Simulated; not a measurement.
NaI (rock salt type) under epitaxial strain on (110)

In-plane vectors held, the normal and the atoms relaxed at PBE; strains carry about 0.1 % of mesh error. Materials are held in the type named, stable or not.

Levels used, each named beside its values: PBE (plane waves to 420 eV, PAW); PBE with spin-orbit coupling (plane waves to 420 eV, PAW); HSE06 (plane waves to 420 eV, PAW). Geometries and values that name no level are of the first. Values not marked SOC have no spin–orbit coupling; PBE gaps are too small against experiment. HSE06 ran on meshes of its own (5×3×4, 4×3×5); its edges and gaps are taken over the mesh and over extra points off it, mostly where PBE has its edges.

```tsv
in-plane lattice of	strain a1 (%)	strain a2 (%)	strain along the normal (%)	PBE gap (eV)	HSE06 gap (eV)	HSE06+SOC gap (eV)
KCl	-2.30	-2.30	+1.85	3.54	4.57	–
BaS	-1.55	-1.55	[?]	3.56	4.58	–
KBr	+2.64	+2.64	-1.79	3.39	4.41	–
SrTe	+2.91	+2.91	-2.04	3.38	4.39	–
```

**Question.** What belongs in the gaps?

**Answer.** 
- BaS, strain along the normal (%): +1.21
